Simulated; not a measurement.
**GaAs: uniaxial strain ε_zz = +2.59 %**

Base system: GaAs in the zinc blende structure (space group F-43m, No. 216; a = 5.666 Å). Axes: x, y, z lie along the cube axes.

Perturbation: the cell is stretched by 2.59 % along z with no lateral relaxation; the atoms relax in the strained cell.

All numbers come from r2SCAN (PAW; 500 eV plane waves; no spin-orbit coupling), earlier PAW set. Γ-centred 10×10×10 mesh, Fermi–Dirac width 0.05 eV.

| quantity | base | changed | shift |
|---|---|---|---|
| volume per atom | 22.73 Å³ | 23.32 Å³ | +0.59 Å³ |
| space group | F-43m (No. 216) | I-4m2 (No. 119) | – |
| shortest interatomic distance | 2.453 Å | 2.475 Å | +0.0214 Å |
| energy relative to the base (free energy F) | 0 meV/atom | +5.5 meV/atom | +5.5 meV/atom |
| pressure (mean of the normal stresses, compression positive) | 0.0 kbar | -17.5 kbar | -17.5 kbar |
| band gap | 0.97 eV | 0.71 eV | -0.26 eV |
| gap character | direct at Γ | direct at Γ | – |
| electron mass (principal values) | 0.051 mₑ (at Γ) | 0.040, 0.040, 0.045 mₑ (at Γ) | – |
| valence-band top at Γ (three highest levels, from the VBM) | 0.00, 0.00, 0.00 eV | 0.00, 0.00, -0.16 eV | – |
| valley order (the lowest conduction-band minima on the path, energy above the VBM, named in the base's zone) | Γ 0.97 eV; L along ⟨111⟩ 1.36 eV; a point along ⟨100⟩, about 1.0 Å⁻¹ from Γ 1.72 eV | Γ 0.71 eV; L along [111] 1.22 eV; a point along [010], about 1.0 Å⁻¹ from Γ 1.63 eV; a point along [001], about 1.0 Å⁻¹ from Γ 1.85 eV | – |
| stress (xx, yy, zz, yz, xz, xy; compression positive) | – | (-1.16, -1.16, -2.94, 0.00, 0.00, 0.00) GPa | – |

Cost of the whole job for the changed cell (relaxation, final SCF and bands): around 60 core-seconds (rough).

Effective masses come from finite differences of ±0.01 Å⁻¹. One number stands for values within 4 % of each other. Whether these cells are dynamically stable was not tested. k-point labels follow each cell's own Brillouin zone.
